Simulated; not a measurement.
**ZnSiP2: transverse stress against strain**

ZnSiP2 (chalcopyrite, I-42d, 19.341 Å³/atom and stress up to 0.01 GPa in the relaxed cell, c along z) under a strain ε along a (axis x), the other axes held. PBE in a plane-wave DFT program (PAW, default set), 420 eV, 9×9×9 Γ-centred mesh, Fermi-Dirac smearing 0.05 eV; ions are relaxed, or left where forces stay under 0.02 eV/Å, within the symmetry of each cell. Stress is positive for a compressed cell.

Here s stands for strain and y for stress zz.

| strain (%) | stress zz (GPa) |
|---|---|
| -3.00 | ? |
| -1.50 | 0.97 |
| -0.75 | 0.47 |
| 0.00 | 0.00 |
| 0.75 | -0.44 |
| 1.50 | -0.86 |

Question: Fit y against s with a straight line, and predict the withheld value at s = -3.00.

Answer: Means: s 0, y 0.028. About the means, the sum of products is -3.4275 and the sum of squares of s is 5.6250; the slope is their ratio. Least squares gives y = 0.028 - 0.6093·s. Residuals (row less fit): 0.028, -0.015, -0.028, -0.011, 0.026; standard error 0.029 (degrees of freedom: 3). The slope gives the elastic constant C13 = 61 ± 1 GPa (± standard error of the fit, which holds the terms cut off). At the withheld row, y = 0.028 - 0.6093 × (-3.00) = 1.856 GPa. The calculation gives 2.05 GPa, 0.194 GPa above the prediction (6.7 % of the range of y in the table). The row lies outside the fitted rows, so this is an extrapolation. From the scatter of the fitted rows alone, a prediction at this place has a standard error of 0.049 GPa, so the miss is 4.0 times that.

A polynomial of degree 2 through the 8 other runs of the series gives 2.04 there, so most of the miss is curvature that the fit leaves out. Rows are the converged runs of the series near zero and its far end; series whose fitted rows scatter by over a few per cent of the range, as at a crossing or softening among them, aren't shown in this form, nor equations of state whose B0' disagrees with the runs' pressures. Most that stay on the fit to the last digits aren't either.
